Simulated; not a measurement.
Take SiC in the zinc blende structure (space group F-43m, No. 216) as the base.

```
CELL_PARAMETERS angstrom
      0.00000     2.17843     2.17843
      2.17843     0.00000     2.17843
      2.17843     2.17843     0.00000
ATOMIC_POSITIONS crystal
  Si 0.00000 0.00000 0.00000
  C  0.25000 0.25000 0.25000
```

Cartesian axes are those of the cell as printed.

Computed with Kohn–Sham DFT with the PBEsol functional, run with PAW and 420 eV plane waves, no SOC.

It is then changed as follows: tensor shear ε_xy = +1.14 % (engineering shear γ = 0.0228); the atoms relax in the strained cell.

Q: Predict the stress tensor and what it implies for the stiffness.

A: Stress of the strained cell less that of the base (GPa, compression positive):
```
   0.11   -5.54    0.00
  -5.54    0.11    0.00
   0.00    0.00   -0.01
```

Then −Δσ/γ with γ = 2ε = 0.0228 gives relaxed-ion elastic constants: C66 ≈ 243 GPa.

As a check, the harmonic strain energy −½ V₀ Δσ:ε is 4.1 meV/atom; the computed energy rise is 4.1 meV/atom.

No phonon test of stability was made.
